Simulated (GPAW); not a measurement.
Band structure of Ti (P1, 3 atoms in the cell).

```
CELL_PARAMETERS angstrom
      4.56737     0.00000     0.00000
     -2.28369     3.95546     0.00000
      0.00000     0.00000     2.82624
ATOMIC_POSITIONS crystal
  Ti 0.00179 0.00843 0.02665
  Ti 0.31972 0.65167 0.49430
  Ti 0.67849 0.33990 0.47906
```

Level of theory: PBEsol, GPAW PAW datasets PBEsol (made by gpaw-setup) (plane waves; GPAW).

Settings: mode = pw; ecut = 850 eV; xc = PBEsol; kpts = 5 5 7; mesh shift (steps) = 0 0 0; occupations.name = fermi-dirac; occupations.width = 0.136 eV; nbands = -11; convergence.density = 1e-05 e/electron; symmetry.symmorphic = false; symmetry.tolerance = 0.0005; maxiter = 120; bandpath_npoints = 40.

The starting cell comes from a database of computed structures (which also holds hypothetical and non-ambient phases and stackings), without a prior relaxation at this level. Its atoms were displaced at random from the sites of space group no. 191. Spin polarisation is off.

Levels in eV from the Fermi level, bands 15 to 22:
| point | 15 | 16 | 17 | 18 | 19 | 20 | 21 | 22 |
|---|---|---|---|---|---|---|---|---|
| Γ | -0.70 | -0.62 | -0.58 | -0.54 | 0.02 | 0.68 | 1.33 | 1.37 |
| M | -2.61 | -0.63 | -0.46 | -0.25 | 0.28 | 0.64 | 1.11 | 1.17 |
| K | -3.07 | -0.47 | -0.13 | -0.05 | 0.13 | 0.44 | 0.47 | 1.55 |
| A | -1.93 | -1.67 | -1.58 | -1.53 | 0.82 | 1.22 | 1.30 | 1.45 |
| L | -1.63 | -1.21 | -0.72 | -0.66 | 0.29 | 0.79 | 1.04 | 1.15 |
| H | -1.39 | -1.07 | -0.97 | -0.91 | 0.32 | 0.71 | 0.95 | 1.18 |

Bands cross the Fermi level along this path, so the cell is metallic at this level.
